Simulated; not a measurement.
For MoS₂ in a two-layer stacking with Mo directly above Mo (2Ha, as in NbS₂; not molybdenite, which has the same space group but Mo above S) (P6₃/mmc, No. 194, 6 atoms in the cell; start mp-1018809), PBE-D3(BJ) (plane waves, PAW) gives:

| Item | Value |
|---|---|
| equilibrium lattice constant a | 3.156 Å |
| c axis length | 12.125 Å |

What does r²SCAN+rVV10 (PAW) give for the same quantities?


- lattice constant a: 3.176 Å (increases by 0.6 %)
- lattice parameter c: 12.516 Å (rises by 3.2 %)

Changes are worked out from the printed values.

Unless a cell is named, each level is at its own relaxed cell (PBE-D3(BJ) 17.43, r²SCAN+rVV10 18.23 Å³/atom).

The crystal itself was run without spin with PBE-D3(BJ), r²SCAN+rVV10; a magnetic state was not tried in these runs.

Caveats: the relaxation could not lower the start's symmetry, so the cell can be a saddle point above a distorted one (PBE-D3(BJ), r²SCAN+rVV10). The program's density-functional and Hartree–Fock values are scalar-relativistic unless marked +SOC, with PAW data made under PBE.

A start named mp-… is a Materials Project structure, which need not be a measured phase.
